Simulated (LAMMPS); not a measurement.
Segregation of Fe to boundaries in Al (fcc) at 0 K.

Model: classical force field (static), pair style eam/fs, file AlFe_mm.eam.fs; code LAMMPS.

```json
[
 {"boundary": "Σ11 symmetric tilt [1-10] (332)", "strongest binding": "-0.21 eV", "binding sites": "27 %", "boundary energy": "0.417 J/m²"},
 {"boundary": "Σ17 symmetric tilt [001] (410)", "strongest binding": "-0.37 eV", "binding sites": "11 %", "boundary energy": "0.495 J/m²"},
 {"boundary": "Σ17 symmetric tilt [1-10] (223)", "strongest binding": "-0.17 eV", "binding sites": "33 %", "boundary energy": "0.407 J/m²"},
 {"boundary": "Σ21 symmetric tilt [111] (4-51)", "strongest binding": "-0.28 eV", "binding sites": "40 %", "boundary energy": "0.455 J/m²"},
 {"boundary": "Σ27 symmetric tilt [1-10] (552)", "strongest binding": "-0.24 eV", "binding sites": "13 %", "boundary energy": "0.489 J/m²"},
 {"boundary": "Σ3 symmetric tilt [1-10] (112)", "strongest binding": "-0.30 eV", "binding sites": "29 %", "boundary energy": "0.393 J/m²"},
 {"boundary": "Σ37 symmetric tilt [001] (610)", "strongest binding": "-0.50 eV", "binding sites": "13 %", "boundary energy": "0.482 J/m²"},
 {"boundary": "Σ39 symmetric tilt [111] (5-72)", "strongest binding": "-0.21 eV", "binding sites": "13 %", "boundary energy": "0.517 J/m²"},
 {"boundary": "symmetric tilt [11-2] (5-12)", "strongest binding": "-0.12 eV", "binding sites": "27 %", "boundary energy": "0.421 J/m²"},
 {"boundary": "Σ51 symmetric tilt [1-10] (772)", "strongest binding": "-0.18 eV", "binding sites": "13 %", "boundary energy": "0.450 J/m²"},
 {"boundary": "Σ65 symmetric tilt [001] (810)", "strongest binding": "-0.59 eV", "binding sites": "33 %", "boundary energy": "0.452 J/m²"},
 {"boundary": "symmetric tilt [11-2] (4-21)", "strongest binding": "-0.24 eV", "binding sites": "13 %", "boundary energy": "0.370 J/m²"},
 {"boundary": "Σ89 symmetric tilt [001] (850)", "strongest binding": "-0.36 eV", "binding sites": "20 %", "boundary energy": "0.493 J/m²"}
]
```

Caution: the potential EAM-type AlFe_mm.eam.fs is made for dilute Fe in Al.
